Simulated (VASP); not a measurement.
AgBr: energy against volume

AgBr (rock salt, Fm-3m, 22.745 Å³/atom and stress up to 0.19 GPa in the relaxed cell, cube axes along x, y and z) under an equal strain ε along all three axes. PBEsol in VASP (plane waves, PAW), 480 eV, 10×10×10 Γ-centred mesh, Gaussian smearing 0.05 eV; ions are relaxed, or left where forces stay under 0.02 eV/Å, within the symmetry of each cell. Against the start cell, which lies near the measured one, the relaxed cell differs by -5.3 % in volume; the values below rest on it.

Here V stands for volume and E for E less E0.

```csv
volume (Å³/atom),E less E0 (meV/atom),pressure (GPa)
21.4078,16.67,4.00
21.7372,9.52,2.92
22.0699,4.45,1.94
22.4060,1.31,1.02
22.7455,0.00,0.19
23.0884,0.38,-0.58
23.4347,2.37,-1.28
23.7844,5.85,-1.93
24.1377,10.72,-2.52
24.8546,?,?
```

Fit E of the 9 rows that show it with the third-order Birch-Murnaghan form, a cubic in V^(-2/3). With u = V^(-2/3) - 0.1246, the rows have u = 0.0051036, 0.0037899, 0.0024964, 0.0012222, -0.0000330, -0.0012694, -0.0024874, -0.0036873, -0.0048701. Least squares gives E = 0.009 + 393.0·u + 547156·u² + 3034253·u³. Residuals (row less fit): 0.000, -0.003, 0.003, -0.002, 0.003, -0.006, 0.000, 0.003, -0.002; standard error 0.004 (degrees of freedom: 5). Its minimum lies at u = -0.0003602, so V0 = (0.1242398)^(-3/2) = 22.84. There d²E/du² = 1088000 and d³E/du³ = 1.821e7, so B0 = (4/9) × 22.84^(-7/3) × 1088000 × 0.160218 = 52.4 GPa (the last factor turns the table's units into GPa), and B0' = 4 + (2/3) × 0.1242398 × (1.821e7)/1088000 = 5.4. B0' rests on the cubic coefficient alone and has a standard error below 0.1 from these residuals.

Task: Predict the withheld E at V = 24.8546 from the fit, and compare with the calculation.

Result: u = -0.0071836, so E = 0.009 + 393.0 × (-0.0071836) + 547156 × (-0.0071836)² + 3034253 × (-0.0071836)³ = 24.297 meV/atom. The calculation gives 24.28 meV/atom, 0.017 meV/atom below the prediction (0.1 % of the range of E in the table). The row lies outside the fitted rows, so this is an extrapolation. The scatter of the fitted rows lies at the last printed digit.

Other structures, which can take over under pressure, weren't tried. The same form fitted to the pressure column gives B0' = 5.4; series where the two differ by over 0.4 aren't shown. Rows are the converged runs of the series near zero and its far end, less any whose ions stayed unrelaxed beside relaxed ones; series whose fitted rows scatter by over a few per cent of the range, as at a crossing or softening among them, aren't shown in this form.
